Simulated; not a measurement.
A computed series for MoS2: pressure series

Consider MoS₂ in the 3R-MoS2 type structure (space group R3m, No. 160; a = 3.1156 Å, c = 17.3564 Å (hexagonal axes); layered, stacked along the Cartesian z axis).

Cell and atoms are relaxed at each pressure.

Levels (PAW): PBEsol-D3(BJ) (420 eV, no spin-orbit coupling); r2SCAN (500 eV, without spin-orbit coupling).

Band gaps by level, all at the geometries relaxed with PBEsol-D3(BJ):

```
case              PBEsol-D3(BJ)   r2SCAN
----------------  -------------  -------
base                    0.50 eV  0.65 eV
pressure −1 GPa         0.58 eV  0.73 eV
pressure 7 GPa          0.15 eV  0.28 eV
pressure 15 GPa            zero     zero
pressure 30 GPa            zero     zero
pressure 50 GPa            zero     zero
pressure 75 GPa            zero     zero
pressure 100 GPa           zero     zero
```

Single points use the geometry relaxed with PBEsol-D3(BJ). A case with no gap was solved on a k-mesh chosen for an insulator, which is coarse for it. Load acts through the strain it causes; cell and atoms are relaxed under it. Whether these cells are dynamically stable was not tested. No other phases were tried under pressure. All final runs are without spin polarisation. The zero or small gap of MoS2 under pressure 7 GPa, MoS2 under pressure 15 GPa and MoS2 under pressure 30 GPa can change with the level of theory.
